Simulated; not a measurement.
Pressure series in HfN

Start from HfN in the rock salt structure (space group Fm-3m, No. 225; a = 4.548 Å).

Cell and atoms are relaxed at each pressure.

All numbers come from PBE, no SOC.

Notes on the quantities. enthalpy: H = E + PV relative to the base's energy.

| case | lattice parameter a | enthalpy |
|---|---|---|
| base | 4.548 Å | – |
| P = −2 GPa | [?] | -0.15 eV/atom |
| P = −1 GPa | 4.554 Å | [?] |
| P = 3 GPa | [?] | +0.22 eV/atom |
| P = 7 GPa | 4.510 Å | [?] |
| P = 15 GPa | 4.471 Å | +1.07 eV/atom |
| P = 30 GPa | 4.408 Å | +2.10 eV/atom |
| P = 50 GPa | 4.339 Å | +3.40 eV/atom |
| P = 75 GPa | 4.268 Å | +4.95 eV/atom |
| P = 100 GPa | 4.209 Å | +6.44 eV/atom |

Q: What belongs in the blanks?

A: 
- P = −2 GPa, lattice parameter a: 4.560 Å
- P = −1 GPa, enthalpy: -0.07 eV/atom
- P = 3 GPa, lattice parameter a: 4.531 Å
- P = 7 GPa, enthalpy: +0.51 eV/atom

Each relaxation kept the symmetry of its starting cell; stability was not tested. The cell may lie outside the range where this phase exists.
